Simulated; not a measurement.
Consider AlN in the wurtzite structure (space group P6_3mc, No. 186; a = 3.1138 Å, c = 4.9836 Å).

The change: full substitution N → As; the structure is relaxed again.

Levels (PAW): PBEsol (420 eV, no spin-orbit coupling); r2SCAN (500 eV, no spin-orbit coupling); HSE06 (420 eV, no spin-orbit coupling).

At the geometry relaxed with PBEsol, these levels gave the following band gaps, in shuffled order: (a) 2.13 eV, (b) 1.64 eV, (c) 2.41 eV.

Problem. Match each gap to its level.

Solution. (a) r2SCAN; (b) PBEsol; (c) HSE06.

Single points use the geometry relaxed with PBEsol. The hybrid gap comes from the SCF mesh plus the semilocal run's edge points and a few special points and is an upper bound. Whether these cells are dynamically stable was not tested. For AlAs in this form, whether it has been made was not checked. This is not the structure that AlAs has at room temperature and ambient pressure.
